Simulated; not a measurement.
**RbCl: response to strain**

Base system: RbCl in the rock salt structure (space group Fm-3m, No. 225).

```yaml
crystal:
  lattice:
    - [0.00000, 3.34891, 3.34891]
    - [3.34891, 0.00000, 3.34891]
    - [3.34891, 3.34891, 0.00000]
  atoms:
    - { symbol: Cl, position: [0.00000, 0.00000, 0.00000] }
    - { symbol: Rb, position: [0.50000, 0.50000, 0.50000] }
```

Cartesian axes are those of the cell as printed.

Strains are applied to the cell and any free atomic positions relax; under biaxial strain the out-of-plane vector relaxes too.

All numbers come from an electronic-structure code, PBE, PAW, cutoff 420 eV, no SOC.

Notes on the quantities. energy relative to the base: free energy F.

| variant | volume per atom | electron mass | space group | energy relative to the base | band gap |
|---|---|---|---|---|---|
| base | 37.56 Å³ | 0.44 mₑ (at Γ) | Fm-3m (No. 225) | 0 meV/atom | 4.84 eV |
| biaxial strain −3.15 %, plane normal [001], relaxed out of plane | 35.64 Å³ | 0.40 mₑ along z, 0.44 mₑ across (at Γ) | I4/mmm (No. 139) | +9.6 meV/atom | 4.97 eV |
| biaxial strain −2.39 %, plane normal [111], relaxed out of plane | 36.64 Å³ | 0.43 mₑ (at Γ) | R-3m (No. 166) | +3.0 meV/atom | 4.88 eV |
| biaxial strain −2.12 %, plane normal [111], relaxed out of plane | [?] | 0.43 mₑ (at Γ) | R-3m (No. 166) | +2.3 meV/atom | 4.87 eV |
| isotropic strain −5.71 % | 31.49 Å³ | 0.40 mₑ (at Γ) | Fm-3m (No. 225) | +62 meV/atom | 5.43 eV |
| isotropic strain −0.84 % | 36.62 Å³ | 0.43 mₑ (at Γ) | Fm-3m (No. 225) | +1.1 meV/atom | 4.91 eV |
| isotropic strain −0.58 % | 36.91 Å³ | 0.43 mₑ (at Γ) | Fm-3m (No. 225) | +0.5 meV/atom | 4.89 eV |
| uniaxial strain ε_zz = +0.51 % | 37.75 Å³ | 0.44 mₑ (at Γ) | I4/mmm (No. 139) | +0.1 meV/atom | 4.82 eV |
| uniaxial strain ε_zz = +2.85 % | 38.63 Å³ | 0.43 mₑ along z, 0.45 mₑ across (at Γ) | I4/mmm (No. 139) | +2.6 meV/atom | [?] |

Question: Some entries are withheld; estimate them.

Answer: 
- biaxial strain −2.12 %, plane normal [111], relaxed out of plane, volume per atom: 36.75 Å³
- uniaxial strain ε_zz = +2.85 %, band gap: 4.74 eV

Masses are band curvatures over ±0.01 Å⁻¹ around the edge. Stability against distortions was not tested.
